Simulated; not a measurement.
Take a hypothetical crystal of B (space group Cmce, No. 64), not boron's stable form at ambient pressure, as the base.

```yaml
crystal:
  lattice:
    - [1.46268, -2.65317, 0.00000]
    - [1.46268, 2.65317, 0.00000]
    - [0.00000, 0.00000, 3.24895]
  atoms:
    - { symbol: B, position: [0.34382, 0.65618, 0.58998] }
    - { symbol: B, position: [0.65618, 0.34382, 0.41002] }
    - { symbol: B, position: [0.84382, 0.15618, 0.91002] }
    - { symbol: B, position: [0.15618, 0.84382, 0.08998] }
```

Cartesian axes are those of the cell as printed.

The values are results of Kohn–Sham DFT with the PBEsol functional, run with PAW and 420 eV plane waves, scalar-relativistic without spin-orbit coupling, not measurements.

One change was made to it. Results:

| quantity | base | after |
|---|---|---|
| energy relative to the base (free energy F) | 0 meV/atom | +86 meV/atom |
| pressure | 0.0 GPa | -28.1 GPa |
| largest internal atomic displacement | – | 0.008 Å |
| space group | Cmce (No. 64) | Cmce (No. 64) |

Question: Name the change that was made.
A. isotropic strain +3.60 %
B. isotropic strain +4.48 %
C. isotropic strain −2.16 %
D. biaxial strain +1.82 %, plane normal [001]

Answer: B, isotropic strain +4.48 %. For comparison, the energy relative to the base in the other runs: isotropic strain −2.16 % gives +24 meV/atom; isotropic strain +3.60 % gives +57 meV/atom.

For a metal this mesh is rough: anisotropic stresses are uncertain by several tenths of a GPa, and small strain energies follow. Relaxations keep the symmetry of their start, so a distortion to a lower symmetry or another phase is not found. The cell may lie outside the range where this phase exists.
